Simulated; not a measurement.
Starting geometry of a relaxation of a model of amorphous Ga24O39Mo, as a machine-learned potential (CHGNet) left it. It is a model cell: composition and starting density were chosen by hand, and all elements were melted together.

```
Ga24MoO39
1.0
    9.29356     0.00000     0.00000
    0.00000     9.29356     0.00000
    0.00000     0.00000     9.29356
Ga O Mo
24 39 1
Direct
  0.90583   0.93505   0.44494
  0.37470   0.12896   0.75506
  0.75437   0.59372   0.52739
  0.42101   0.30524   0.02961
  0.55477   0.60784   0.04346
  0.51507   0.81638   0.70187
  0.03002   0.48035   0.37153
  0.79279   0.40781   0.14126
  0.30299   0.60018   0.53740
  0.04401   0.24247   0.89631
  0.74483   0.10435   0.71635
  0.80461   0.78678   0.19995
  0.77903   0.77284   0.84633
  0.53043   0.80121   0.38675
  0.60061   0.11245   0.22845
  0.05442   0.17974   0.56354
  0.01431   0.52451   0.71807
  0.29111   0.69632   0.20935
  0.14927   0.48383   0.05974
  0.30455   0.27355   0.36365
  0.89331   0.05482   0.07046
  0.27132   0.96302   0.48008
  0.56088   0.32632   0.54089
  0.26246   0.04613   0.11794
  0.75798   0.61471   0.10318
  0.56017   0.19425   0.70314
  0.11318   0.58739   0.87970
  0.25198   0.85051   0.08073
  0.72372   0.41105   0.59340
  0.63849   0.91897   0.26300
  0.59122   0.40639   0.04017
  0.97578   0.38271   0.03395
  0.29713   0.75911   0.40491
  0.82780   0.74985   0.41261
  0.49112   0.66989   0.23118
  0.85193   0.11198   0.54048
  0.45668   0.11213   0.08112
  0.03112   0.32282   0.71360
  0.76956   0.19623   0.15884
  0.70320   0.90900   0.71598
  0.33539   0.60359   0.01451
  0.83865   0.46161   0.33414
  0.93624   0.94292   0.24640
  0.58920   0.70873   0.87335
  0.10135   0.56918   0.54100
  0.86454   0.13846   0.87284
  0.09058   0.10255   0.03392
  0.46565   0.93532   0.53187
  0.85548   0.64300   0.71021
  0.83653   0.86810   0.00903
  0.28868   0.26368   0.87920
  0.08776   0.86083   0.82263
  0.26959   0.07407   0.31111
  0.38104   0.93678   0.82244
  0.28413   0.35731   0.16792
  0.11252   0.59647   0.22409
  0.38017   0.42151   0.49953
  0.26492   0.14827   0.59073
  0.56720   0.67372   0.54103
  0.07900   0.95887   0.53755
  0.10050   0.29512   0.40133
  0.33659   0.69081   0.71107
  0.51902   0.23032   0.36735
  0.23952   0.77348   0.87827
```

Computed with PBE, scalar-relativistic without spin-orbit coupling (plane waves to 420 eV, PAW). Sampling: the zone centre alone; Fermi-Dirac width 0.02 eV; no spin polarisation. The cell may change its volume and shape.

Bonds are counted up to Ga-Ga 2.68 Å, Ga-O 2.40 Å, Ga-Mo 2.86 Å, O-O 1.58 Å, O-Mo 2.42 Å, Mo-Mo 3.04 Å. Two cations that share two anions don't count as bonded, nor two that share one unless they lie closer than Ga-Ga 2.61 Å, Ga-Mo 2.78 Å, Mo-Mo 2.95 Å.

Q: What does the relaxation do?

A: The energy falls by 9 meV/atom in 16 steps, and the largest force component goes from 1.10 to 0.010 eV/Å. The run converged. The volume changes by +1.3 %, to 813.5 Å³ (the energy change holds a step of up to some meV/atom where a fresh plane-wave basis is taken at the new cell). Stress components of up to 0.0 GPa stay. Mean coordination at one set of cut-offs (metal atoms count anions alone where O, N, F or Cl are present): Ga 4.58 to 4.54, O 2.97 to 2.95, Mo 6.00 to 6.00. A later run seeded with moments lost them.

Q: Which 6 atoms move most, and how (Å, apart from the cell's own change and a common shift)?

A: 
| atom | dx | dy | dz |
|---|---|---|---|
| Ga10 | -0.39 | 0.01 | 0.00 |
| O51 | 0.24 | 0.03 | -0.04 |
| O46 | -0.22 | -0.02 | 0.04 |
| O30 | 0.11 | 0.00 | 0.17 |
| O52 | 0.00 | -0.15 | 0.13 |
| O27 | 0.16 | -0.08 | -0.05 |
